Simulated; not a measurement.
Consider HgTe in the zinc blende structure (space group F-43m, No. 216).

```
CELL_PARAMETERS angstrom
      0.00000     3.25489     3.25489
      3.25489     0.00000     3.25489
      3.25489     3.25489     0.00000
ATOMIC_POSITIONS crystal
  Hg 0.00000 0.00000 0.00000
  Te 0.25000 0.25000 0.25000
```

The values are results of plane-wave PAW DFT at the PBEsol level (unnamed code 420 eV), no spin-orbit coupling, not measurements.

For the base:

```
Item       Result
--------  -------
Pressure  0.0 GPa
Band gap     zero
```

It is then changed as follows: an isotropic linear strain of −1.50 %; the atoms relax in the strained cell.

Q: How does this affect the energy relative to the base?

A: The energy increases by 9.8 meV/atom.

Q: Predict the new pressure.

A: The pressure goes from zero to 2.1 GPa.

Q: Predict the new band gap.

A: The band gap remains zero.

The mesh was chosen for an insulator and is coarse for the gapless case. Spin-orbit coupling, missing from the scalar runs, can matter with Hg and Te. Whether these cells are dynamically stable was not tested. All final runs are without spin polarisation. The zero gap is a property of the material: HgTe is a semimetal with inverted bands, whose highest filled and lowest empty levels touch at Γ by symmetry.
